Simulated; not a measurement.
ScCo: pressure series

Take ScCo in the CsCl type structure (space group Pm-3m, No. 221; a = 3.072 Å; non-magnetic) as the base.

Cell and atoms are relaxed at each pressure.

Calculations: PBEsol (PAW; 420 eV plane waves; scalar-relativistic without spin-orbit coupling).

| pressure (GPa) | volume per atom (Å³/atom) |
|---|---|
| -2 | 14.716 |
| -1 | 14.600 |
| 0 | 14.489 |
| 0.3 | 14.457 |
| 1.5 | ? |
| 3 | 14.181 |
| 5 | 13.991 |
| 7.5 | 13.771 |
| 10 | 13.566 |

### Question
Fit the third-order Birch–Murnaghan form P(V) = (3B₀/2)[(V₀/V)^(7/3) − (V₀/V)^(5/3)]·[1 + (3/4)(B₀′ − 4)((V₀/V)^(2/3) − 1)] (squares taken in P) to the rows shown and predict the withheld row.

### Answer
Least squares on the printed values gives V₀ = 14.490 Å³/atom, B₀ = 133 GPa, B₀′ = 4.0; this predicts 14.331 Å³/atom, and the run gives 14.331 Å³/atom, in agreement.

Load acts through the strain it causes; cell and atoms are relaxed under it. Stability against distortions was not tested. No other phases were tried under pressure. Starting moments died away, wholly or in part, for the base; another magnetic solution may exist. The final runs are not spin-polarised.
